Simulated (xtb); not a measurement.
xtb 6.7.1, GFN2-xTB: V(NtBu)(NMe2)(OSiH3)2 (C[N](C)[V](=[N]C(C)(C)C)([O][SiH3])[O][SiH3]), 34 atoms. The geometry is a generated start, not checked to be a minimum at this level.

```
Quantity                   Value
-----------------  -------------
run flags                 --grad
method                  GFN2-xTB
--acc                1 (default)
--etemp (K)        300 (default)
basis functions               91
valence electrons             80
```

Charge 0 and multiplicity 1 are set for this test and not shown to be the ground state.

One run each on 1 thread. Values of broydamp tried: 0.02, 0.05, 0.1, 0.2, 0.4 (default), 0.6, 0.8, 1.

### Question
How does the count of SCC iterations change with broydamp, and where is it least?

### Answer
Fewest SCC iterations, within one of each other: 0.1 with 19, 0.2 with 19, 0.4 (default) with 18. The count rises to 30 at 0.02. All converge to one solution.

```csv
broydamp,SCC iterations,end
0.02,30,same solution
0.05,26,same solution
0.1,19,same solution
0.2,19,same solution
0.4 (default),18,same solution
0.6,21,same solution
0.8,22,same solution
1,23,same solution
```
